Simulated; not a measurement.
Consider GeTe (space group R3m, No. 160).

GeTe has the trigonal space group R3m, hexagonal axes (No. 160), Pearson symbol hR2. Cell: a = b = 4.1622 Å, c = 10.4635 Å, α = β = 90.00°, γ = 120.00°. Ge on 3a sees 3 Te at 2.833 Å and 3 Te at 3.119 Å (octahedral). Te on 3a sees 3 Ge at 2.833 Å and 3 Ge at 3.119 Å (octahedral). (Neighbours: up to the widest gap in distance over summed covalent radii, below 1.35, at either atom.)
(The calculation used a cell of 2 atoms; values per cell refer to that cell.)

Level of theory: DFT with PBEsol, PAW potentials and a 420 eV plane-wave cutoff, no SOC.

One change was made to it. Results:

| quantity | base | after |
|---|---|---|
| shortest interatomic distance | 5.353 bohr | 5.317 bohr |
| density | 6.35 g/cm³ | 6.89 g/cm³ |

Question: Which change produced these results?
A. pressure 2.1 GPa
B. pressure 4.5 GPa
C. pressure 9 GPa
D. pressure 0.9 GPa
E. pressure 30 GPa

Answer: B, pressure 4.5 GPa. For comparison, the density in the other runs: pressure 9 GPa gives 7.31 g/cm³; pressure 30 GPa gives 8.67 g/cm³; pressure 0.9 GPa gives 6.48 g/cm³; pressure 2.1 GPa gives 6.63 g/cm³.

The mesh was chosen for an insulator and is coarse for the gapless case. Spin-orbit coupling, missing from the scalar runs, can matter with Te. Load acts through the strain it causes; cell and atoms are relaxed under it. Whether these cells are dynamically stable was not tested. Competing high-pressure phases were not computed. All final runs are without spin polarisation.
